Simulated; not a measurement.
A periodic model of amorphous Si39O82 on silicon (110): Atoms 1 to 84 are the crystal's; the lateral cell is the crystal's, and c was relaxed.

```
CELL_PARAMETERS angstrom
     10.94000     0.00000     0.00000
      0.00000    11.60362     0.00000
      0.00000     0.00000    28.06175
ATOMIC_POSITIONS crystal
  Si 0.35464 0.99908 0.02289
  Si 0.01136 0.18775 0.02364
  Si 0.34467 0.34590 0.98778
  Si 0.97933 0.51907 0.01070
  Si 0.36356 0.67094 0.02094
  Si 0.98060 0.80558 0.00642
  Si 0.84873 0.96092 0.01363
  Si 0.49860 0.14229 0.02419
  Si 0.88169 0.34130 0.01213
  Si 0.51449 0.53444 0.00454
  Si 0.83588 0.66186 0.99790
  Si 0.48110 0.83941 0.02660
  Si 0.22034 0.99963 0.08539
  Si 0.12187 0.17700 0.09237
  Si 0.23986 0.34353 0.07263
  Si 0.10270 0.49926 0.07959
  Si 0.22206 0.66693 0.08318
  Si 0.09928 0.83236 0.07774
  Si 0.74530 0.98211 0.08748
  Si 0.63247 0.15236 0.08683
  Si 0.74516 0.32531 0.07821
  Si 0.62256 0.49364 0.07657
  Si 0.74982 0.65938 0.07577
  Si 0.62136 0.82014 0.08794
  Si 0.36379 0.99675 0.14830
  Si 0.98829 0.16756 0.15767
  Si 0.36419 0.33102 0.14344
  Si 0.98308 0.49663 0.14870
  Si 0.36135 0.66051 0.14932
  Si 0.98647 0.82686 0.14936
  Si 0.87009 0.99530 0.15520
  Si 0.48902 0.16254 0.14960
  Si 0.86001 0.32993 0.15034
  Si 0.48980 0.49566 0.14561
  Si 0.86030 0.66288 0.14710
  Si 0.48319 0.82777 0.15189
  Si 0.23988 0.99773 0.21711
  Si 0.11714 0.16600 0.22546
  Si 0.24504 0.33109 0.21572
  Si 0.11403 0.49233 0.21480
  Si 0.23762 0.65880 0.21910
  Si 0.11974 0.82952 0.21536
  Si 0.73819 0.99627 0.22315
  Si 0.60635 0.15975 0.22048
  Si 0.72908 0.32673 0.21780
  Si 0.61021 0.49710 0.21698
  Si 0.72920 0.66517 0.21308
  Si 0.60749 0.83112 0.22048
  Si 0.35565 0.99226 0.28741
  Si 0.99218 0.16645 0.29620
  Si 0.36812 0.33792 0.28633
  Si 0.97143 0.49297 0.27708
  Si 0.35983 0.65761 0.28954
  Si 0.99352 0.82687 0.28294
  Si 0.86810 0.99700 0.29291
  Si 0.47697 0.16284 0.28852
  Si 0.85639 0.32419 0.28575
  Si 0.49774 0.50282 0.28997
  Si 0.86581 0.66659 0.27588
  Si 0.48053 0.82540 0.28911
  Si 0.21177 0.98640 0.35009
  Si 0.12327 0.16977 0.36590
  Si 0.23394 0.34073 0.35197
  Si 0.09141 0.49020 0.34368
  Si 0.23119 0.63919 0.35748
  Si 0.10010 0.80906 0.35592
  Si 0.72594 0.99823 0.35822
  Si 0.59685 0.16700 0.35734
  Si 0.72719 0.33090 0.35379
  Si 0.64038 0.51490 0.35753
  Si 0.77208 0.67519 0.34903
  Si 0.62209 0.81764 0.35162
  Si 0.32852 0.99212 0.41687
  Si 0.04399 0.16851 0.44962
  Si 0.44859 0.39067 0.45875
  Si 0.01823 0.50671 0.42188
  Si 0.28181 0.47315 0.41613
  Si 0.92713 0.74831 0.40358
  Si 0.75640 0.94226 0.43891
  Si 0.47613 0.19811 0.42884
  Si 0.82593 0.30789 0.42630
  Si 0.57629 0.54395 0.43656
  Si 0.67311 0.61574 0.50817
  Si 0.56371 0.85057 0.43208
  Si 0.06658 0.43865 0.77074
  Si 0.18430 0.21911 0.93487
  Si 0.75080 0.20817 0.59578
  Si 0.89978 0.64433 0.73750
  Si 0.18208 0.45445 0.93399
  Si 0.10875 0.81404 0.72095
  Si 0.47908 0.48917 0.53090
  Si 0.58453 0.14757 0.67835
  Si 0.02716 0.06164 0.87490
  Si 0.54691 0.00989 0.87024
  Si 0.83944 0.22657 0.91232
  Si 0.66150 0.04325 0.93952
  Si 0.10923 0.81357 0.57898
  Si 0.93131 0.60746 0.55450
  Si 0.48963 0.71963 0.94231
  Si 0.53977 0.35593 0.73910
  Si 0.18612 0.57607 0.86215
  Si 0.12270 0.97809 0.66919
  Si 0.09885 0.81608 0.89943
  Si 0.72570 0.47491 0.59825
  Si 0.27969 0.41991 0.70099
  Si 0.35112 0.99206 0.67062
  Si 0.90561 0.23505 0.81316
  Si 0.44520 0.69683 0.83448
  Si 0.31291 0.77536 0.60645
  Si 0.31283 0.36179 0.59435
  Si 0.64399 0.14599 0.77918
  Si 0.15749 0.96215 0.49382
  Si 0.64530 0.59657 0.76393
  Si 0.69569 0.66666 0.66790
  Si 0.53158 0.75465 0.53143
  Si 0.34567 0.83699 0.75574
  Si 0.68640 0.15333 0.49362
  Si 0.19757 0.18860 0.53561
  Si 0.71757 0.88233 0.59561
  Si 0.99623 0.23415 0.53720
  Si 0.26168 0.68860 0.68109
  Si 0.28746 0.99048 0.91014
  Si 0.10660 0.40923 0.52403
  O  0.22863 0.05019 0.53041
  O  0.16892 0.37965 0.73597
  O  0.66930 0.16806 0.55057
  O  0.53012 0.84195 0.96779
  O  0.12183 0.32786 0.90812
  O  0.81794 0.65196 0.52051
  O  0.06975 0.52021 0.96209
  O  0.44364 0.42485 0.58311
  O  0.82220 0.30922 0.95734
  O  0.12518 0.50085 0.81758
  O  0.63624 0.45911 0.75078
  O  0.77327 0.04155 0.48139
  O  0.57978 0.61654 0.96151
  O  0.75713 0.95855 0.96458
  O  0.86533 0.52131 0.59334
  O  0.78849 0.62964 0.77691
  O  0.01601 0.92279 0.87397
  O  0.02740 0.53068 0.52452
  O  0.90991 0.19163 0.42214
  O  0.72026 0.14272 0.90463
  O  0.20910 0.44126 0.56680
  O  0.59744 0.05217 0.81984
  O  0.09831 0.69359 0.87127
  O  0.34098 0.13171 0.43072
  O  0.69701 0.13220 0.64058
  O  0.12141 0.17511 0.98287
  O  0.23761 0.86950 0.89082
  O  0.00356 0.71097 0.58261
  O  0.24998 0.54913 0.68276
  O  0.90863 0.42189 0.44129
  O  0.89541 0.19843 0.58189
  O  0.60807 0.86418 0.55553
  O  0.97398 0.33182 0.78231
  O  0.55081 0.13201 0.47243
  O  0.67895 0.78121 0.63612
  O  0.38944 0.95028 0.72575
  O  0.86655 0.84335 0.44096
  O  0.91398 0.08715 0.00955
  O  0.32153 0.62127 0.84162
  O  0.09606 0.85814 0.52388
  O  0.14897 0.46794 0.45273
  O  0.29034 0.34545 0.65174
  O  0.17629 0.09510 0.89594
  O  0.45308 0.09512 0.66056
  O  0.30866 0.23178 0.57176
  O  0.61186 0.67163 0.71612
  O  0.50143 0.74208 0.88504
  O  0.83796 0.64904 0.68459
  O  0.65372 0.55287 0.63721
  O  0.73754 0.27739 0.47273
  O  0.06539 0.81356 0.95531
  O  0.41084 0.72936 0.56608
  O  0.85891 0.29573 0.86248
  O  0.56728 0.11055 0.97245
  O  0.48668 0.79519 0.47780
  O  0.65410 0.49165 0.54517
  O  0.97953 0.76336 0.74357
  O  0.72193 0.34110 0.61102
  O  0.55515 0.25983 0.78249
  O  0.05333 0.02746 0.46223
  O  0.30085 0.99448 0.96602
  O  0.36507 0.72267 0.72240
  O  0.95054 0.12937 0.91522
  O  0.62820 0.08339 0.72783
  O  0.46953 0.95106 0.41172
  O  0.99105 0.53455 0.74039
  O  0.42283 0.81834 0.80488
  O  0.40165 0.02756 0.87563
  O  0.45326 0.43637 0.96970
  O  0.55193 0.62400 0.80729
  O  0.07823 0.91877 0.61722
  O  0.32877 0.23776 0.94460
  O  0.44620 0.27234 0.02295
  O  0.98267 0.64008 0.43590
  O  0.19833 0.84686 0.76764
  O  0.34620 0.69091 0.95908
  O  0.57050 0.28557 0.69016
  O  0.26272 0.91356 0.45839
  O  0.00115 0.12582 0.82449
  O  0.40315 0.40931 0.73371
  O  0.37555 0.89577 0.62855
  O  0.78744 0.17888 0.78630
```

The numbers are results of PBE, scalar-relativistic without spin-orbit coupling (plane waves to 420 eV, PAW), not measurements.

The film was packed at random, melted and quenched on the CHGNet potential while the crystal's atoms were held, annealed with the faces free, and all was then relaxed with DFT. O atoms were pushed apart under 1.9 Å during the dynamics, to hinder bonds among them. The hot cell started wider than the set density and was brought back towards it in steps. It is the lowest in DFT energy of 8 quenches. It is a model cell: composition and starting density were chosen by hand. No dispersion term was used.

Cut-offs for bonds: Si-Si 2.60 Å, Si-O 2.02 Å, O-O 1.58 Å. Two cations that share two anions don't count as bonded, nor two that share one unless they lie closer than Si-Si 2.38 Å.

Question: Which bonds join crystal and film, and how many per nm² of interface (two interfaces a cell)?

Answer: Si-O: 39 (15.4 per nm²), Si-Si: 2 (0.8 per nm²).

Question: Give the coordination and bond lengths of the film's atoms.

Answer: 
| Item | Value |
|---|---|
| Mean coordination of Si by anions | 3.26 (2 with 1, 9 with 2, 5 with 3, 23 with 4); 20 close contacts or bonds to cations besides |
| Mean coordination of O | 2.02 (80 with 2, 2 with 3) |
| Mean Si-O bond | 1.647 Å (spread 0.044 Å) |
| Mean Si-Si bond | 2.398 Å (spread 0.068 Å) |
| Bond angle at Si | mean 109.2°, spread 7.3° |
| Bond angle at O | mean 134.5°, spread 15.1° |

Question: How many Si atoms have 0, 1, 2, 3 and 4 or more oxygen neighbours?

Answer: 0: 63, 1: 9, 2: 19, 3: 9, 4: 23.
